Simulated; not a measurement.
Start from SnS (space group Pnma, No. 62).

```yaml
crystal:
  lattice:
    - [10.91161, 0.00000, 0.00000]
    - [0.00000, 3.95337, 0.00000]
    - [0.00000, 0.00000, 4.11206]
  atoms:
    - { symbol: Sn, position: [0.61722, 0.75000, 0.59282] }
    - { symbol: Sn, position: [0.88278, 0.25000, 0.09282] }
    - { symbol: Sn, position: [0.38278, 0.25000, 0.40718] }
    - { symbol: Sn, position: [0.11722, 0.75000, 0.90718] }
    - { symbol: S, position: [0.35513, 0.75000, 0.97618] }
    - { symbol: S, position: [0.14487, 0.25000, 0.47618] }
    - { symbol: S, position: [0.64487, 0.25000, 0.02382] }
    - { symbol: S, position: [0.85513, 0.75000, 0.52382] }
```

Calculations: PBEsol-D3(BJ), scalar-relativistic without spin-orbit coupling.

Carriers are added at fixed cell with a uniform background; the Fermi–Dirac width is that of 300 K.

One change was made to it. Results:

The largest internal atomic displacement comes out as 0.084 Å; the gap between the host's bands goes from 0.30 eV to zero.

### Question
What was done to the base?
A. electrons 7.0×10^21 cm⁻³
B. holes 5.0×10^21 cm⁻³
C. electrons 5.0×10^21 cm⁻³
D. holes 1.0×10^22 cm⁻³

### Answer
A, electrons 7.0×10^21 cm⁻³. For comparison, the largest internal atomic displacement in the other runs: holes 5.0×10^21 cm⁻³ gives 0.036 Å; electrons 5.0×10^21 cm⁻³ gives 0.064 Å; holes 1.0×10^22 cm⁻³ gives 0.955 Å.

Carriers are added with a uniform compensating background; total energy and stress of such cells depend on the potential's zero and are not compared; many-body gap narrowing is missing at this level. Whether these cells are dynamically stable was not tested. All final runs are without spin polarisation. Gaps under 0.05 eV, about the width of the smearing, are given as zero.
